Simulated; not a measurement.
```yaml
crystal:
  lattice:
    - [7.73447, -0.00004, 0.14066]
    - [-3.86733, 11.60364, -0.06198]
    - [3.37903, 0.34128, 26.32319]
  atoms:
    - { symbol: Si, position: [0.00744, 0.98883, 0.09099] }
    - { symbol: Si, position: [0.52684, 0.98835, 0.09065] }
    - { symbol: Si, position: [0.19520, 0.32876, 0.09173] }
    - { symbol: Si, position: [0.67966, 0.32887, 0.09179] }
    - { symbol: Si, position: [0.34931, 0.66575, 0.09358] }
    - { symbol: Si, position: [0.85794, 0.66518, 0.09386] }
    - { symbol: Al, position: [0.25842, 0.92487, 0.04290] }
    - { symbol: Si, position: [0.78085, 0.95855, 0.03487] }
    - { symbol: Si, position: [0.47233, 0.34352, 0.03682] }
    - { symbol: Al, position: [0.96685, 0.33398, 0.03802] }
    - { symbol: Al, position: [0.64675, 0.69530, 0.03859] }
    - { symbol: Si, position: [0.14803, 0.70419, 0.04173] }
    - { symbol: Si, position: [0.79970, 0.15755, 0.19442] }
    - { symbol: Si, position: [0.29871, 0.15435, 0.19378] }
    - { symbol: Si, position: [0.96541, 0.48997, 0.19537] }
    - { symbol: Si, position: [0.46628, 0.49379, 0.19654] }
    - { symbol: Si, position: [0.13313, 0.82726, 0.19711] }
    - { symbol: Si, position: [0.63020, 0.82438, 0.20062] }
    - { symbol: Si, position: [0.07494, 0.15705, 0.14129] }
    - { symbol: Si, position: [0.57736, 0.15669, 0.14111] }
    - { symbol: Si, position: [0.24573, 0.49433, 0.14340] }
    - { symbol: Si, position: [0.74064, 0.49408, 0.14368] }
    - { symbol: Si, position: [0.41419, 0.82669, 0.14696] }
    - { symbol: Si, position: [0.90187, 0.82669, 0.14691] }
    - { symbol: Si, position: [0.91285, 0.99096, 0.30112] }
    - { symbol: Si, position: [0.41341, 0.99102, 0.30105] }
    - { symbol: Si, position: [0.07943, 0.31932, 0.29904] }
    - { symbol: Si, position: [0.57718, 0.31961, 0.29908] }
    - { symbol: Si, position: [0.24275, 0.65369, 0.30093] }
    - { symbol: Si, position: [0.74618, 0.65361, 0.30093] }
    - { symbol: Si, position: [0.18921, 0.99134, 0.24907] }
    - { symbol: Si, position: [0.69034, 0.99340, 0.24913] }
    - { symbol: Si, position: [0.35547, 0.32082, 0.24599] }
    - { symbol: Si, position: [0.85505, 0.32143, 0.24724] }
    - { symbol: Si, position: [0.52027, 0.65471, 0.25042] }
    - { symbol: Si, position: [0.02224, 0.65611, 0.24765] }
    - { symbol: Si, position: [0.69186, 0.15298, 0.40553] }
    - { symbol: Si, position: [0.19169, 0.15346, 0.40678] }
    - { symbol: Si, position: [0.85724, 0.48113, 0.40354] }
    - { symbol: Si, position: [0.35807, 0.48310, 0.40362] }
    - { symbol: Si, position: [0.02677, 0.81974, 0.40234] }
    - { symbol: Si, position: [0.52483, 0.81839, 0.40512] }
    - { symbol: Si, position: [0.96993, 0.15492, 0.35374] }
    - { symbol: Si, position: [0.46762, 0.15498, 0.35365] }
    - { symbol: Si, position: [0.13393, 0.48341, 0.35160] }
    - { symbol: Si, position: [0.63455, 0.48357, 0.35166] }
    - { symbol: Si, position: [0.30432, 0.82094, 0.35184] }
    - { symbol: Si, position: [0.80081, 0.82079, 0.35181] }
    - { symbol: Si, position: [0.80634, 0.98009, 0.50936] }
    - { symbol: Si, position: [0.30138, 0.97995, 0.50928] }
    - { symbol: Si, position: [0.97018, 0.31750, 0.51140] }
    - { symbol: Si, position: [0.47344, 0.31755, 0.51148] }
    - { symbol: Si, position: [0.13303, 0.64768, 0.50579] }
    - { symbol: Si, position: [0.64582, 0.64763, 0.50577] }
    - { symbol: Si, position: [0.08039, 0.98048, 0.45627] }
    - { symbol: Si, position: [0.58188, 0.98446, 0.45747] }
    - { symbol: Si, position: [0.24923, 0.32008, 0.45895] }
    - { symbol: Si, position: [0.74793, 0.31702, 0.45821] }
    - { symbol: Si, position: [0.41405, 0.64713, 0.45567] }
    - { symbol: Si, position: [0.91745, 0.65000, 0.45207] }
    - { symbol: Al, position: [0.58194, 0.13985, 0.61470] }
    - { symbol: Si, position: [0.07772, 0.13226, 0.61600] }
    - { symbol: Si, position: [0.76852, 0.51619, 0.61787] }
    - { symbol: Al, position: [0.28830, 0.54864, 0.60974] }
    - { symbol: Al, position: [0.90138, 0.77844, 0.61414] }
    - { symbol: Si, position: [0.39791, 0.76925, 0.61122] }
    - { symbol: Si, position: [0.86948, 0.14583, 0.56094] }
    - { symbol: Si, position: [0.35392, 0.14563, 0.56086] }
    - { symbol: Si, position: [0.02083, 0.48554, 0.56184] }
    - { symbol: Si, position: [0.54077, 0.48561, 0.56197] }
    - { symbol: Si, position: [0.19836, 0.80861, 0.55912] }
    - { symbol: Si, position: [0.68902, 0.80854, 0.55915] }
    - { symbol: Mo, position: [0.59101, 0.24303, 0.70110] }
    - { symbol: Mo, position: [0.79158, 0.64072, 0.69760] }
    - { symbol: Mo, position: [0.98819, 0.03602, 0.69973] }
    - { symbol: Mo, position: [0.19006, 0.43932, 0.69943] }
    - { symbol: Mo, position: [0.39357, 0.84737, 0.70023] }
    - { symbol: Mo, position: [0.44773, 0.03961, 0.78442] }
    - { symbol: Mo, position: [0.64955, 0.44094, 0.78227] }
    - { symbol: Mo, position: [0.84694, 0.83715, 0.78368] }
    - { symbol: Mo, position: [0.04665, 0.23551, 0.78258] }
    - { symbol: Mo, position: [0.24906, 0.63949, 0.78169] }
    - { symbol: Mo, position: [0.30210, 0.83476, 0.87090] }
    - { symbol: Mo, position: [0.50466, 0.23883, 0.87000] }
    - { symbol: Mo, position: [0.70424, 0.63698, 0.86904] }
    - { symbol: Mo, position: [0.90173, 0.03336, 0.87038] }
    - { symbol: Mo, position: [0.10348, 0.43474, 0.86827] }
    - { symbol: Mo, position: [0.15755, 0.62712, 0.95248] }
    - { symbol: Mo, position: [0.36121, 0.03491, 0.95317] }
    - { symbol: Mo, position: [0.56275, 0.43806, 0.95292] }
    - { symbol: Mo, position: [0.75942, 0.83341, 0.95512] }
    - { symbol: Mo, position: [0.95998, 0.23110, 0.95159] }
    - { symbol: Si, position: [0.92870, 0.24206, 0.69463] }
    - { symbol: Si, position: [0.12884, 0.64217, 0.69414] }
    - { symbol: Si, position: [0.32877, 0.04140, 0.69705] }
    - { symbol: Si, position: [0.52281, 0.43709, 0.69590] }
    - { symbol: Si, position: [0.72570, 0.84300, 0.69747] }
    - { symbol: Si, position: [0.85866, 0.43719, 0.69578] }
    - { symbol: Si, position: [0.05980, 0.84301, 0.69738] }
    - { symbol: Si, position: [0.25862, 0.24171, 0.69453] }
    - { symbol: Si, position: [0.45923, 0.64199, 0.69411] }
    - { symbol: Si, position: [0.65560, 0.04147, 0.69691] }
    - { symbol: Si, position: [0.78106, 0.03785, 0.78340] }
    - { symbol: Si, position: [0.98346, 0.43852, 0.78218] }
    - { symbol: Si, position: [0.18263, 0.83886, 0.78353] }
    - { symbol: Si, position: [0.38164, 0.23862, 0.78309] }
    - { symbol: Si, position: [0.58186, 0.63866, 0.78208] }
    - { symbol: Si, position: [0.71430, 0.23864, 0.78310] }
    - { symbol: Si, position: [0.91510, 0.63871, 0.78212] }
    - { symbol: Si, position: [0.11362, 0.03778, 0.78343] }
    - { symbol: Si, position: [0.31327, 0.43846, 0.78220] }
    - { symbol: Si, position: [0.51305, 0.83891, 0.78358] }
    - { symbol: Si, position: [0.63612, 0.83550, 0.87059] }
    - { symbol: Si, position: [0.83700, 0.23561, 0.86955] }
    - { symbol: Si, position: [0.03811, 0.63538, 0.86920] }
    - { symbol: Si, position: [0.23791, 0.03576, 0.87050] }
    - { symbol: Si, position: [0.43738, 0.43640, 0.86925] }
    - { symbol: Si, position: [0.56788, 0.03573, 0.87044] }
    - { symbol: Si, position: [0.77032, 0.43643, 0.86923] }
    - { symbol: Si, position: [0.96933, 0.83554, 0.87064] }
    - { symbol: Si, position: [0.16975, 0.23563, 0.86955] }
    - { symbol: Si, position: [0.36854, 0.63535, 0.86912] }
    - { symbol: Si, position: [0.49093, 0.63108, 0.95523] }
    - { symbol: Si, position: [0.69254, 0.03715, 0.95678] }
    - { symbol: Si, position: [0.89555, 0.43292, 0.95578] }
    - { symbol: Si, position: [0.09156, 0.83177, 0.95895] }
    - { symbol: Si, position: [0.29251, 0.23229, 0.95821] }
    - { symbol: Si, position: [0.42277, 0.83256, 0.95827] }
    - { symbol: Si, position: [0.62246, 0.23268, 0.95797] }
    - { symbol: Si, position: [0.82491, 0.63110, 0.95535] }
    - { symbol: Si, position: [0.02822, 0.03679, 0.95682] }
    - { symbol: Si, position: [0.22191, 0.43280, 0.95584] }
```

The first 72 atoms are the substrate (Si), the rest the film (MoSi2).

The numbers are results of PBE (plane waves to 420 eV, PAW), not measurements. Scalar-relativistic, without spin–orbit coupling; the runs are not spin-polarised; PBE gaps are too small against experiment. Its k-point mesh 4×3×1, Fermi–Dirac width 0.05 eV.

Task: Describe the bonding at the interfaces and give the barriers.

Result: A periodic stack without vacuum, tetragonal MoSi2 (1 1 0) on silicon (0 0 1), Al on 3 of 6 substrate sites at each interface (film strained to the substrate, started from cuts of the bulks and a machine-learned relaxation; slabs Si66Al6 and Mo20Si40, which can lie off the formulas): substrate slab Si66Al6, film Mo20Si40, surface cells [[2, 0], [2, 3]] and [[2, 1], [-1, 2]], film strained by -1.7 and +2.0 %, outermost planes Si/Si and MoSi/MoSi as cut, which need not be the usual terminations and can put a slab off its formula.
interface area: 89.8 Å²
period: 26.26 Å
heights between the nearest atoms of the two slabs at the two interfaces: 2.00 and 1.99 Å
Al–Si contacts across the interfaces within 1.22 times the sum of covalent radii: 12, mean 2.73 Å
Al–Mo contacts across the interfaces within 1.22 times the sum of covalent radii: 6, mean 2.65 Å
Mo–Si contacts across the interfaces within 1.22 times the sum of covalent radii: 6, mean 2.51 Å
Si–Si contacts across the interfaces within 1.22 times the sum of covalent radii: 4, mean 2.58 Å
hole barrier (PBE): 0.03 eV
electron barrier (PBE): 0.58 eV
